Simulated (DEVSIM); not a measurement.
System: Co/ZrO2/SiO2/p-Si capacitor, at 300 K.

Layer 1 from the left is ZrO2, thickness (nm) 3.40. Layer 2 from the left is SiO2, thickness (nm) 0.640. Layer 3 from the left is Si, thickness (nm) 2400, Na (cm⁻³) 5.9e16.

Metal gate on the left, work function 5 eV. Fixed charge at the semiconductor interface 0 cm⁻² (in units of +e); interface traps 1.4e12 cm⁻² eV⁻¹, uniform in energy, neutral level at 0.5 of the gap above the valence band.

Constants are typed, rounded textbook-type inputs, not results; the design itself was drawn at random and stands for no fabricated device. Values at 300 K.

ZrO2: gap (eV) 5.7, affinity (eV) 2.6, permittivity 25. SiO2: gap (eV) 9, affinity (eV) 0.9, permittivity 3.9. Si: gap (eV) 1.124, affinity (eV) 4.05, permittivity 11.7, Nc (cm⁻³) 2.86e19, Nv (cm⁻³) 3.1e19.

Model (solved in DEVSIM): 1D Poisson equation in equilibrium, Boltzmann statistics, complete ionisation; no quantum confinement or tunnelling. Metal contacts follow the ideal Schottky-Mott rule: no Fermi-level pinning, no interface dipoles.

Problem. What does the simulation give for the flat-band voltage, the threshold voltage (band bending 2φF)?

Solution. flat-band voltage -0.04 V; threshold voltage (band bending 2φF) 0.86 V.
